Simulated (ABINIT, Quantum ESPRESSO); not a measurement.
A Quantum ESPRESSO input for a self-consistent single point of SrCl2 (P1, 3 atoms in the cell) (DFT, PBE, plane waves, PseudoDojo standard norm-conserving (PBE) pseudopotentials):

```fortran
&control
   calculation = 'scf',
   outdir = './tmp/',
   pseudo_dir = './',
   tprnfor = .true.,
   tstress = .true.,
/
&system
   ibrav = 0,
   nat = 3,
   ntyp = 2,
   ecutwfc = 70,
   occupations = 'smearing',
   smearing = 'fd',
   degauss = 0.0036749,
/
&electrons
   conv_thr = 1.0d-10,
   mixing_beta = 0.7,
/
ATOMIC_SPECIES
Sr    87.6200  Sr.upf
Cl    35.4500  Cl.upf
ATOMIC_POSITIONS crystal
Sr   -0.00270500   -0.00892100    0.00238400
Cl    0.24108700    0.25738200    0.24814600
Cl    0.76161800    0.75153900    0.74947000
K_POINTS automatic
4 4 4  0 0 0
CELL_PARAMETERS angstrom
   0.00000000     3.42020000     3.42020000
   3.42020000     0.00000000     3.42020000
   3.42020000     3.42020000     0.00000000
```

Task: Translate this input to ABINIT.

Result: This is the input that was run; spellings and numerical settings could be chosen otherwise.

```
# SrCl2, JTH v2.0 PBE PAW
pp_dirpath "./"
pseudos "Sr.GGA_PBE-JTH.xml, Cl.GGA_PBE-JTH.xml"
acell 3*1.0
rprim
         0.0000000000    6.4632412914    6.4632412914
         6.4632412914    0.0000000000    6.4632412914
         6.4632412914    6.4632412914    0.0000000000
natom 3
ntypat 2
znucl 38 17
typat 1 2 2
xcart
         3.3978421526    3.4191021158    6.8006367548
         1.7290068656    1.6732747066    1.7048636738
         5.1337509818    5.1682231776    5.1752995714
      Angstrom
ecut 26
pawecutdg 52
occopt 3
tsmear 0.05 eV
nband 17
kptopt 1
ngkpt 4 4 4
nshiftk 1
shiftk 0 0 0
nstep 80
tolvrs 1.0e-11
prtwf 0
prtden 0
enunit 1
```

Basis settings and potentials, where a program has them, do not carry over. This input uses DFT, PBE, plane waves, PAW (JTH v2.0 PBE PAW).

The starting cell has typed, rounded lattice constants, without a prior relaxation at this level. Its atoms were displaced at random from the sites of space group no. 225. For this run, on top of that: lattice scaled by 0.98.
